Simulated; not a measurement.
Functionals compared on F on the (111) surface of silicon (2x2 Si adatom at T4; a constructed slab, bottom: 4 H on 4 bottom sites), one in a cell of 52 Å², started at the site 'top Si', in the program (plane waves, PAW). The structure was relaxed with PBE; the other rows are single points on it, each with its references at the same level. Cutoff 420 eV (500 eV for r2SCAN).

Set-up: 38 atoms, 12.9 Å thick at the start with caps and adatoms under the adsorbate (thin: gaps and levels are the slab's own); mesh 3x3x1; 0.01 eV smearing; dipole correction on; 20 atoms held, the rest relaxed; held to the start's symmetry, so lower structures may exist; spin-polarised, ending with about 1.0 μB a cell; orders that need a larger cell were not tried, no spin-orbit, no U, no dispersion correction. At the end it is bonded to Si. In PBE this state lies 0.09 eV over the lowest of the starts that converged ('top Si #2'). These notes are the PBE run's. r2SCAN: The program's check for a lower electronic state was not made. Adsorption energies are against ½ F2(g). A negative adsorption energy means that the adsorbate is more stable on the surface than in its reference.

```json
[
 {"functional": "PBE", "adsorption energy (eV)": "-4.34", "gap of the slab on its k-mesh (eV)": "0.37", "highest filled level below the top vacuum level (eV)": "5.32", "magnetic moment of the cell (μB)": "1.00", "rough cost of the single point": "–"},
 {"functional": "RPBE", "adsorption energy (eV)": "-4.24", "gap of the slab on its k-mesh (eV)": "0.43", "highest filled level below the top vacuum level (eV)": "5.24", "magnetic moment of the cell (μB)": "1.00", "rough cost of the single point": "roughly 4 core-minutes"},
 {"functional": "r2SCAN", "adsorption energy (eV)": "-4.71", "gap of the slab on its k-mesh (eV)": "0.65", "highest filled level below the top vacuum level (eV)": "5.45", "magnetic moment of the cell (μB)": "1.00", "rough cost of the single point": "very roughly 9 core-minutes"}
]
```

The program is a quantum-chemistry and plane-wave code.
